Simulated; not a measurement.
The slab is Si(100) surface of dimers buckled in the p(2x2) pattern, one row of 4 dimers, 5 layers, bottom layer H-capped and fixed; cell 7.7 x 15.3 Å; about 6 Å thick over the host's atoms, 24 atoms held; the lower dihydride is canted and the layers over it are shifted sideways by a few tenths of an Å, alike in all states. Computed with PBE-D3(BJ) (plane waves to 420 eV, PAW). k mesh 2 x 1 x 1. The slab states were run without spin polarisation. A thicker slab, a larger cell or a denser mesh can move such energies by a tenth of an eV or more. Each barrier is the saddle point's height over the relaxed start (climbing-image NEB, finished by a saddle search where needed); no vibrational corrections are included. The ends were relaxed from one prepared geometry each.

The reaction: the adsorbed fragment of NH3 loses a further H to the nearest free site, starting from the product of an earlier step (NH3 dissociates at its N-H bond, N on Si and H on Si (intradimer)).

Top of the path, atoms near the reaction:

```csv
atom,x (Å),y (Å),z (Å)
Si(1),1.883,4.497,7.172
Si(3),4.198,4.650,7.699
Si(6),4.775,2.662,6.522
Si(7),4.664,6.420,6.228
Si(30),4.158,8.134,7.755
N(a0),4.798,7.411,9.132
H(a1),1.078,8.241,8.991
H(a2),4.562,5.517,8.966
H(a3),4.464,7.682,10.061
```

A partial Hessian moves only the atoms 1, 3, 6, 7, 30, a0, a2, a3; the rest stay at rest.

What modes does it give at the top, and is this a first-order saddle within these atoms?

680i, 120, 149, 156, 175, 195, 200, 247, 263, 278, 311, 366, 374, 384, 403, 412, 428, 451, 461, 645, 753, 893, 1653, 3448 cm^-1. One clearly imaginary mode, so it is.

At the start the same atoms give 105, 120, 150, 161, 171, 194, 200, 258, 266, 279, 336, 350, 363, 371, 393, 417, 420, 431, 454, 805, 818, 1512, 3448, 3546 cm^-1. What is the zero-point correction to the barrier, and the harmonic (Vineyard) prefactor?

Zero-point correction -0.17 eV, half the sum of the real modes at the top less that at the start, which turns the barrier of 2.04 eV into 1.87 eV. Prefactor about 1e+13 per second, the product of the start's frequencies over that of the top's real ones, within this small set of atoms; it goes with the uncorrected barrier, not with the corrected one.
